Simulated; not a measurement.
BaSnO3 (Pm-3m): electron mass 0.170 mₑ, hole mass 1.92 mₑ, dielectric constants ε∞ = 5.21 and ε₀ = 24.7, effective LO phonon energy 48 meV (band masses from PBEsol with spin-orbit coupling, rigid bands, cell and atoms relaxed with PBEsol; dielectric constants and zone-centre modes from PBE run with an electronic-structure code on its own relaxed cell).

Q: Estimate a shallow donor's binding energy, its radius and the Mott density in the hydrogenic model.

A: E_d = 13.606 eV × m/ε₀² = 3.79 meV and a = 0.0529 nm × ε₀/m = 7.69 nm; n^(1/3) a = 0.26 gives 3.9e16 cm⁻³. The orbit spans many cells, so the model is sensible.

Q: Bracket the exciton binding energy.

A: The reduced mass is 0.156 mₑ, which gives 3.48 meV with ε₀ and 78.3 meV with ε∞. The phonon energy lies between the two, so neither limit holds, and the model's value lies between them.

Isotropic masses (harmonic means over directions) and a parabolic band; the masses carry the functional's gap error.
